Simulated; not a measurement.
TiAl (Pm-3m, No. 221; start mp-1061123; another space group than a measured phase of this formula) was calculated with LDA (PAW).

From the output:

```
WARN output.stress: scf.convergence.dr2_threshold = 1e-7 eV (the SCF's general default) is looser than the 2e-10 eV advised for a printed stress (1e-10 eV for …
Relaxation: its limit of steps is 80 (relax.max_steps)
Crystal: 2 atoms, lattice volume = 31.105 Å³
Basis set: ecut = 520 eV, 847 PW (Γ), exchange–correlation on 48×48×48 points (8 copies of the dense FFT grid, shifted against one another)
Bands: 12, of which v1, the nominal top of the filled ones, is band 8 counted from 1 (7 counted from 0)
Symmetry: 48 space group operations
Space group: Pm-3m (ITA 221), of the structure as read, at distance tolerance 3.1e-5 Å
k-points: 220 of 5832
Initial density: superposition of atomic densities (chi_scale 0.1, normalization cell, long waves kept (reshape's long-wave potential 0.00 eV rms))
Functional: x = slater, c = lda
SCF iter   1: F=—  HF=-2963.964601 eV  |F-HF|=—  |Δ(HF+E_count)|=         —  Δρ=4.17e-2  dr2=4.87e-1
SCF iter   2: F=—  HF=-2963.825221 eV  |F-HF|=—  |Δ(HF+E_count)|=   1.39e-1  Δρ=2.35e-2  dr2=1.63e-1
  ...
SCF iter   5: F=—  HF=-2963.751787 eV  |F-HF|=—  |Δ(HF+E_count)|=   1.58e-7  Δρ=3.31e-5  dr2=2.04e-7
SCF iter   6: F=-2963.751787 eV  HF=-2963.751787 eV  |F-HF|=5.51e-9  |Δ(HF+E_count)|=   3.96e-8  Δρ=4.72e-6  dr2=5.21e-9
SCF 1 converged in 6 iterations: F = -2963.751787 eV  dr2 = 5.21e-9
relax step   1: F+E_penalty+E_count = -2963.75178690 eV  Δ(F+E_penalty+E_count) = +0.000e0 eV  max|allowed force component| = 5.341e-31 eV/Å  Δτ_max = 0.0000 Å  (6 SCF iters, accepted)
SCF converged after 6 iterations
Free energy (F): -2963.751787 eV
Internal energy: -2963.732458 eV  (E = F + TS)
E sigma→0 (E₀):  -2963.742122 eV
Fermi energy:    11.550259 eV
--- Forces (eV/Å), atoms counted from 1 ---
  atom   1  Ti    -0.00000000     0.00000000    -0.00000000
  atom   2  Al     0.00000000     0.00000000     0.00000000
--- Stress (GPa, compression-positive) ---
       -2.391174       0.000000       0.000000
        0.000000      -2.391174      -0.000000
        0.000000      -0.000000      -2.391174
  P = ⅓ Tr σ = -2.3912 GPa (-23.912 kbar)
```

Write an input file that produces this run.

This is not unique; one that fits is 
Input:
```yaml
crystal:
  lattice:
    - [3.1449139481, 0.0, 0.0]
    - [0.0, 3.1449139481, 0.0]
    - [0.0, 0.0, 3.1449139481]
  atoms:
    - { symbol: Ti, position: [0.0, 0.0, 0.0] }
    - { symbol: Al, position: [0.5, 0.5, 0.5] }
basis:
  ecutwfc: 520
  ecutrho_ratio: 4
  xc_grid: 2
kpoints:
  mp_grid: { grid: [18, 18, 18] }
hamiltonian:
  xc: lda
  dispersion: none
  pseudopotentials: { paw: { folder: ./paw }, kind: paw }
scf:
  occupations: { method: fermi_dirac, width: 0.05 }
output:
  forces: true
  stress: true
  eigenvalues: true
relax:
  f_tol: 0.004
  escape_saddle: false
  max_steps: 80
```

The cell is one volume of an energy–volume scan, off the minimum.

The PAW data were made under PBE.

Note: the run has no spin polarisation, so it can have missed a magnetic state. Note: the relaxation could not lower the start's symmetry, so the cell can be a saddle point above a distorted one.

The result took roughly 6 core-seconds.

A start named mp-… is a Materials Project structure, which can be a computed phase never made.
